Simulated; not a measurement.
Consider TaS₂ in the CdI2 type structure (space group P-3m1, No. 164; layered, stacked along the Cartesian z axis; relaxed with 0.1 eV smearing).

```
TaS2
1.0
    3.27736     0.00000     0.00000
   -1.63868     2.83827     0.00000
    0.00000     0.00000     5.58725
Ta S
1 2
Cartesian
  0.00000   0.00000   0.00000
  0.00000   1.89218   1.54867
  1.63868   0.94609   4.03858
```

Cartesian axes are those of the cell as printed.

Method: PBEsol-D3(BJ)/PAW, no spin-orbit coupling.

Now apply this change: the cell is scaled by 1.0157 in all directions, atoms relaxed at fixed cell.

**Question.** Predict the stress tensor and what it implies for the stiffness.

**Answer.** Stress of the strained cell less that of the base (GPa, compression positive):
```
   -3.6     0.0     0.0
    0.0    -3.6     0.0
    0.0     0.0    -1.6
```

Then B = −ΔP/(ΔV/V₀) with ΔV/V₀ = 0.0478 gives secant stiffness values (nonlinear terms included at this strain): B (at held cell shape, above the free-shape value) ≈ 62 GPa.

As a check, the harmonic strain energy −½ V₀ Δσ:ε is 7.6 meV/atom; the computed energy rise is 8.0 meV/atom.

The three-atom cell holds the undistorted structure: on cooling, this phase of TaS₂ distorts into a charge density wave with a larger cell, which is left out here. No phonon test of stability was made. All final runs are without spin polarisation.
